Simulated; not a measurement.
Cl on the 1x1 (0001) surface of hcp Ru, one in a 2x1 cell, started at the site 'hollow Ru-Ru-Ru'

Level of theory: PBE (plane waves to 420 eV, PAW).

Slab: 9 atoms, 6.3 Å thick at the start under the adsorbate (thin: gaps and levels are the slab's own); k 6x12x1, smearing 0.1 eV, dipole-corrected; 4 atoms held, the rest relaxed; symmetry of the start imposed; no spin, no spin-orbit, no U, no dispersion correction. At the end it is bonded to 3 Ru. In PBE it is, or lies within 0.03 eV of, the lowest of the starts that converged.

The adsorption energy against ½ Cl2(g) is -1.58 eV, the work function of the top face is 4.98 eV and the change of the work function comes out as -0.022 eV, too small for its sign to be settled by so thin a slab. The change of the step from the bottom to the top vacuum level, against the clean slab comes out as 0.021 eV and the energy released by relaxation comes out as 0.047 eV. The height of the binding atom over the mean of the host atoms within 0.3 Å of the top one comes out as 1.964 Å and the nearest host atoms of the binding atom are one Ru at 2.39 Å and two Ru at 2.59 Å, with the next Ru at 4.30 Å. The largest move of a host atom is 0.01 Å. The cost comes out as very roughly 2.9 core-minutes.

A negative adsorption energy means that the adsorbate is more stable on the surface than in its reference.
